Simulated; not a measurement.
The cell is built on a prototype and need not be the phase stable at ambient conditions.

By PBEsol, the system below comes out a metal.

The ballistic (Sharvin) conductance counts the channels at the Fermi level: G/A = (e²/h) × channels of both spins per area.

Given:

```
CELL_PARAMETERS angstrom
      2.80183     0.00000     0.00000
     -1.40092     2.42646     0.00000
      0.00000     0.00000     4.20528
ATOMIC_POSITIONS crystal
  N  0.00000 0.00000 0.00000
  Cr 0.33333 0.66667 0.24975
  Cr 0.66667 0.33333 0.75025
```

Space group of this cell: P-3m1, anti-CdI2 type. The cell was relaxed by PBE-D3(BJ); by PBEsol its mean pressure is -3.4 GPa.

Signs of the converged moments (0: under 0.4 μB), in the order of the atoms: 0 0 0.

The current flows along the normal of the first two printed cell vectors. No spin-orbit coupling; the value is a mean over 0.1 eV about the Fermi level. The run is spin-polarised; it started from parallel moments on Cr, which vanished, so the result is for a non-magnetic state. Antiferromagnetic orders were not tried.

**Question.** Estimate the ballistic conductance per area that the program with PBEsol returns for this system.

**Answer.** 1.6 × 10¹⁵ S/m² for both spins.
